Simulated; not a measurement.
**CsNbN2, element substitutions**

The parent structure is CsNbN2 (space group Fd-3m, No. 227; a = 8.861 Å; a cell from a computed database, its experimental status unchecked).

Each row replaces one element on all its sites; cell and atoms are relaxed, and all cells keep the space group Fd-3m. The Y and Ba cells were run spin-polarised and ended ferromagnetic; the other two were run without spin polarisation.

The values are results of PBEsol, without spin-orbit coupling, earlier PAW set, not measurements.

```tsv
change	shortest interatomic distance	band gap
base	1.918 Å	1.69 eV
Nb → Y	___	zero
Cs → Li	___	___
Cs → Ba	1.918 Å	zero
```

Question: Some entries are withheld; estimate them.

Answer: 
- Nb → Y, shortest interatomic distance: 2.159 Å
- Cs → Li, shortest interatomic distance: 1.902 Å
- Cs → Li, band gap: 0.18 eV

Other magnetic orders, which the real material may have, were not ruled out. Whether these cells are dynamically stable was not tested. The three substituted cells, CsYN2, LiNbN2 and BaNbN2, are hypothetical, made from the parent by swapping one element. A zero or small gap of LiNbN2 can be the functional's error rather than a property of the material.
